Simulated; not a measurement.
Starting structure for Li on the 1x1 (100) surface of cubic SrTiO3 (a phase of room or higher temperature, not the 0 K ground state) (cut with top plane 2 O + Ti), one in a 1x1 cell, started at the site 'top O'.

Host crystal: cubic SrTiO3, with a band gap (PBE, scalar-relativistic without spin-orbit coupling).

```yaml
crystal:
  lattice:
    - [3.93679, 0.00000, 0.00000]
    - [0.00000, 3.93679, 0.00000]
    - [0.00000, 0.00000, 27.00000]
  atoms:
    - { symbol: O, position: [0.00000, 0.50000, 0.35501] }
    - { symbol: O, position: [0.50000, 0.00000, 0.35501] }
    - { symbol: Ti, position: [0.50000, 0.50000, 0.35833] }
    - { symbol: O, position: [0.50000, 0.50000, 0.42677] }
    - { symbol: Sr, position: [0.00000, 0.00000, 0.42244] }
    - { symbol: O, position: [0.00000, 0.50000, 0.50000] }
    - { symbol: O, position: [0.50000, 0.00000, 0.50000] }
    - { symbol: Ti, position: [0.50000, 0.50000, 0.50000] }
    - { symbol: O, position: [0.50000, 0.50000, 0.57323] }
    - { symbol: Sr, position: [0.00000, 0.00000, 0.57756] }
    - { symbol: O, position: [0.00000, 0.50000, 0.64499] }
    - { symbol: O, position: [0.50000, 0.00000, 0.64499] }
    - { symbol: Ti, position: [0.50000, 0.50000, 0.64167] }
    - { symbol: Li, position: [0.00000, 0.50000, 0.72351] }
```

Level of theory: PBE (plane waves to 420 eV, PAW).

Slab: 14 atoms, 7.8 Å thick at the start under the adsorbate (thin: gaps and levels are the slab's own); k 6x6x1, smearing 0.01 eV, dipole-corrected; 5 atoms held, the rest relaxed; start symmetry kept, larger cells not searched; spin-polarised, no spin-orbit, no U, no dispersion correction. Held atoms (counted from 1): 1, 2, 3, 4, 5.

### Question
Which atoms move most when this structure relaxes, how far, and what energy is gained?

### Answer
the energy falls by 0.26 eV. The run ends with a moment of 0.4 μB a cell, a value that depends on the mesh. At the end it is bonded to O + 2 Ti. In PBE it is, or lies within 0.03 eV of, the lowest of the starts that converged. Moves over a fifth of the largest (Å, atoms counted from 1):

```tsv
atom	Δx	Δy	Δz
O11	0.00	0.00	0.31
Sr10	0.00	0.00	-0.13
O6	0.00	0.00	0.07
```

Path of the relaxation:

```tsv
step	E − E_final (eV)	largest force component (eV/Å)
1	0.261	1.156
2	0.139	0.945
3	0.133	1.398
4	0.012	0.393
5	0.002	0.172
6	0.000	0.027
7	0.000	0.027
```
